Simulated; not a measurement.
Take NaF in the rock salt structure (space group Fm-3m, No. 225; a = 4.7012 Å) as the base. Axes: x, y, z lie along the cube axes.

Structures relaxed with PBE/PAW, without spin-orbit coupling.

Base:

Simulated powder pattern, Cu Kα1, λ = 1.54056 Å (kinematic, ideal powder, no thermal factors, no anomalous dispersion; the 8 strongest lines at most, above 2 %, up to 2θ = 90°):

```csv
2θ (°),I/Imax (%),hkl
32.97,2.1,(111)
38.26,100,(200)
55.22,58,(220)
69.16,17,(222)
81.90,6.9,(400)
```

After one change:

Simulated powder pattern, Cu Kα1, λ = 1.54056 Å (kinematic, ideal powder, no thermal factors, no anomalous dispersion; the 8 strongest lines at most, above 2 %, up to 2θ = 90°):

| 2θ (°) | I/Imax (%) |
|---|---|
| 33.27 | 3.2 |
| 38.26 | 100 |
| 39.28 | 46 |
| 55.22 | 29 |
| 55.99 | 55 |
| 69.85 | 24 |
| 81.90 | 6.9 |
| 84.47 | 3.1 |

Q: Which of these changes matches the shifts?
A. uniaxial strain ε_zz = +2.00 %
B. uniaxial strain ε_zz = +0.50 %
C. uniaxial strain ε_zz = +2.50 %
D. uniaxial strain ε_zz = −2.50 %

A: D, uniaxial strain ε_zz = −2.50 %. Its volume per atom is 12.66 Å³ against 12.99 Å³, and its space group is I4/mmm (No. 139).

Stability against distortions was not tested.
